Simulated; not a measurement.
CoPdO2: response to strain

Take CoPdO2 (space group R-3m, No. 166; a = 2.862 Å, c = 17.853 Å (hexagonal axes); not spin-polarised; relaxed with 0.1 eV smearing) as the base. Axes: x lies along a and z along c of the hexagonal cell.

Strains are applied to the cell and any free atomic positions relax; under biaxial strain the out-of-plane vector relaxes too.

Computed with PBE, PAW, 420 eV (no spin-orbit coupling).

Notes on the quantities. pressure: mean of the normal stresses, compression positive; energy relative to the base: free energy F.

| case | pressure | energy relative to the base | volume per atom | space group |
|---|---|---|---|---|
| base | 0.0 GPa | 0 meV/atom | 10.56 Å³ | R-3m (No. 166) |
| biaxial strain +1.00 %, plane normal [001], relaxed out of plane | -2.2 GPa | +2.2 meV/atom | 10.71 Å³ | R-3m (No. 166) |
| isotropic strain −3.53 % | 29.0 GPa | +88 meV/atom | 9.48 Å³ | R-3m (No. 166) |
| isotropic strain −3.19 % | 25.4 GPa | +71 meV/atom | 9.58 Å³ | R-3m (No. 166) |
| isotropic strain −1.51 % | 10.5 GPa | +15 meV/atom | 10.09 Å³ | R-3m (No. 166) |
| isotropic strain +1.13 % | -6.3 GPa | +7.4 meV/atom | 10.92 Å³ | R-3m (No. 166) |
| uniaxial strain ε_xx = −4.94 % | 10.5 GPa | +27 meV/atom | 10.03 Å³ | C2/m (No. 12) |
| uniaxial strain ε_yy = −0.31 % | 0.6 GPa | +0.1 meV/atom | 10.52 Å³ | C2/m (No. 12) |
| uniaxial strain ε_yy = +0.36 % | -0.6 GPa | +0.1 meV/atom | 10.59 Å³ | C2/m (No. 12) |
| uniaxial strain ε_zz = +4.15 % | -8.5 GPa | +25 meV/atom | 10.99 Å³ | R-3m (No. 166) |

Stability against distortions was not tested. Starting moments died away, wholly or in part, for the base; another magnetic solution may exist. No Hubbard U is applied and the magnetic state is the run's own (CoPdO2 not spin-polarised; CoPdO2 non-magnetic); small cells can't hold the antiferromagnetic order that many such compounds have, so gaps and moments can be off. All final runs are without spin polarisation. An odd electron count without spin: CoPdO2.
